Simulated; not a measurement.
Ge: pressure series

Base system: Ge in the diamond structure (space group Fd-3m, No. 227; a = 5.700 Å).

Cell and atoms are relaxed at each pressure.

Levels (PAW): PBE-D3(BJ) (420 eV, no spin-orbit coupling); PBE+SOC (420 eV, spin-orbit coupling included).

Band gaps by level, all at the geometries relaxed with PBE-D3(BJ):

```tsv
case	PBE-D3(BJ)	PBE+SOC
base	zero	zero
P = −2 GPa	zero	zero
P = −1 GPa	zero	zero
P = 0.3 GPa	zero	zero
P = 0.7 GPa	zero	zero
P = 1.5 GPa	under 0.05 eV	zero
P = 3 GPa	0.22 eV	0.12 eV
P = 5 GPa	0.32 eV	0.22 eV
```

Some levels are single points on a geometry relaxed with another level. The spin-orbit shifts are approximate. The runs under pressure all started in Fd-3m, so stability against distortion is untested there. The base started in C2/m and relaxed to Fd-3m at this level. Whether a small gap is open or closed can change with the level of theory.
